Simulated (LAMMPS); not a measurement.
MD of ZnS (zinc blende) at zero pressure, 4096 atoms, as a liquid; each row is its own run.

Computed with classical MD, pair style sw, file CdTeZnSeHgS0.sw (LAMMPS).

```
T (K)  D(Zn) (cm²/s)
-----  -------------
1600         1.34e-5
1800         3.89e-5
2000         6.98e-5
2200        0.000103
2500        0.000157
3200        0.000333
```

**Question.** Fit an Arrhenius law, ln y = a + b / x, to these rows (x is the first column, y the second) and predict the run at x = 2800.

**Answer.** Least squares gives a = -4.7630 and b = -9943. The slope times kB gives an activation energy of 0.86 eV. At x = 2800 the fit predicts 0.000245 cm²/s. The run itself gave (2.14 ± 0.05) × 10^-4 cm²/s, so the fit is 14 % high.

Caution (row 1600): enthalpy drifts during the constant-pressure average: a transition or slow ageing. Its D is not that of a settled liquid, and as the coldest row it weighs heavily in the fitted slope and activation energy.

Caution: at ambient pressure real ZnS sublimes or decomposes before or as it melts, so this liquid is the model's.

Caution (rows 1600; 1800; 2000): this liquid lies under the melting point of about 2210 K that CdTeZnSeHgS0.sw gives, so it is undercooled. The 2200 K row lies almost at the melting point.

Errors of D are the spread over four groups of atoms in one short run; a floor of about 5 %, a picked value, is safer.
